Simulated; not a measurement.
Reference: CdS (P6_3mc), r2SCAN with spin-orbit coupling, rigid bands (plane waves, PAW); axes and stresses refer to this cell.

```xyz
4
Lattice="4.1238 0.0000 0.0000 -2.0619 3.5713 0.0000 0.0000 0.0000 6.7100" Properties=species:S:1:pos:R:3 pbc="T T T"
Cd     0.0000     2.3809    -0.0051
Cd     2.0619     1.1904     3.3499
S      0.0000     2.3809     2.5213
S      2.0619     1.1904     5.8763
```

The hole conductivity mass is 1.26 mₑ and the hole mass along z comes out as 1.51 mₑ. The hole mass along x is 1.16 mₑ.

**Question.** After one change the values are hole conductivity mass 0.93 mₑ; hole mass along z 0.51 mₑ; hole mass along x 1.60 mₑ. Which change was made?
(A) biaxial stress in the c plane of 0.8 GPa (compression positive)
(B) biaxial stress in the c plane of -1.6 GPa (compression positive)
(C) biaxial stress in the c plane of -2.4 GPa (compression positive)

**Answer.** C, biaxial stress in the c plane of -2.4 GPa (compression positive)

Masses are for dilute carriers at 300 K, harmonic means over directions unless an axis is named. Stresses and pressures are the targets of the relaxation.  The structure type is held under load, also where the real crystal would transform.
